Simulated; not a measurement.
Defect: interstitial Zn in zinc-blende GaP, charge state +2. The step: one Zn atom jumps by itself; the atom moves 2.37 Å along (0.24, -0.26, 0.24) of the unit cell; the moving atom starts with neighbours 5 Ga at 2.86, Ga at 2.87; 4 P at 2.42 Å and ends with Ga at 2.56, 3 Ga at 2.58; P at 2.71, 2 P at 2.72, 2 P at 2.78, P at 2.79 Å. DFT values are from the program (plane-wave PAW, 420 eV unless said) in a cell of 64 host sites, spin-restricted, static, with no finite-size correction. The charge state is imposed; whether it is stable for some Fermi level was not computed. Sites that were not tried may lie lower. For the PBE band: the saddle point's order was not checked, and it lies on a symmetry element of the cell, where a band can be held.

| Level | Forward barrier (eV) | Cost of the band or of the saddle's single point |
|---|---|---|
| CHGNet universal potential (has no charge state), its own band | 0.00 | - |
| PBE, one k-point at (0.250, 0.250, 0.250), band relaxed | 0.57 | roughly 22 core-minutes |
| PBE, a 2×2×2 k-point mesh shifted by half a step, same geometries | 0.58 | roughly 4 core-minutes |
| r2SCAN at 500 eV, one k-point at (0.250, 0.250, 0.250), same geometries | … | around 2.6 core-minutes (rough) |

**Question.** Some entries are withheld; supply them.

**Answer.** 
- r2SCAN at 500 eV, one k-point at (0.250, 0.250, 0.250), same geometries, Forward barrier (eV): 0.62

The program is a first-principles code.
